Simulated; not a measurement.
**A computed series for K: alloy series**

Take K in the bcc (W type) structure (space group Im-3m, No. 229; a = 5.3441 Å) as the base.

The other end (x = 1) is Li in the bcc (W type) structure (space group Im-3m, No. 229): 21.03 Å³/atom, gap zero.

Li replaces a fraction x of K; each row is one arrangement (x, atoms in the cell, starting space group or random), fully relaxed.

Computed with plane-wave PAW DFT at the r2SCAN level (unnamed code 500 eV), without spin-orbit coupling.

Notes on the quantities. mixing energy: to 0.01 eV only: unlike meshes or grids; deviation of the volume from the linear: Vegard-type) interpolation.

```tsv
variant	mixing energy	deviation of the volume from the linear	density
base	–	–	0.85 g/cm³
x(Li) = 0.333, 3 atoms, I4/mmm	+0.11 eV/atom	-2.1 %	0.83 g/cm³
x(Li) = 0.667, 3 atoms, I4/mmm	+0.11 eV/atom	-6.3 %	0.79 g/cm³
x(Li) = 0.667, 3 atoms, P-3m1	+0.17 eV/atom	-7.1 %	0.80 g/cm³
```

These are small ordered cells, not random alloys; other orderings at the same x differ. No phonon test of stability was made.
